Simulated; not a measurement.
## What pressure 0.3 GPa does to LaSi2

The parent structure is LaSi2 (space group I4_1/amd, No. 141; a = 4.257 Å, c = 13.896 Å).

One thing is altered: a hydrostatic pressure of 0.3 GPa.

Method: plane-wave PAW DFT at the PBEsol level (unnamed code 420 eV), scalar-relativistic without spin-orbit coupling. Γ-centred 15×15×15 mesh, Fermi–Dirac width 0.05 eV.

```
quantity               base     changed         shift
---------------  ----------  ----------  ------------
volume per atom    20.99 Å³    20.91 Å³      -0.08 Å³
density          5.15 g/cm³  5.16 g/cm³  +0.019 g/cm³
c/a ratio             3.264       3.268        +0.004
band gap               zero        zero             –
```

Final structure:

```
CELL_PARAMETERS angstrom
     -2.12508     2.12508     6.94562
      2.12508    -2.12508     6.94562
      2.12508     2.12508    -6.94562
ATOMIC_POSITIONS crystal
  La 0.50000 0.50000 0.00000
  La 0.25000 0.75000 0.50000
  Si 0.83455 0.33455 0.50000
  Si 0.08455 0.08455 0.00000
  Si 0.91545 0.91545 0.00000
  Si 0.66545 0.16545 0.50000
```

Load acts through the strain it causes; cell and atoms are relaxed under it. The c/a ratio is soft here, and the small stress differences between the axes left after relaxation may make up a good part of its shift, so its size is uncertain. Whether these cells are dynamically stable was not tested. The final runs are not spin-polarised.
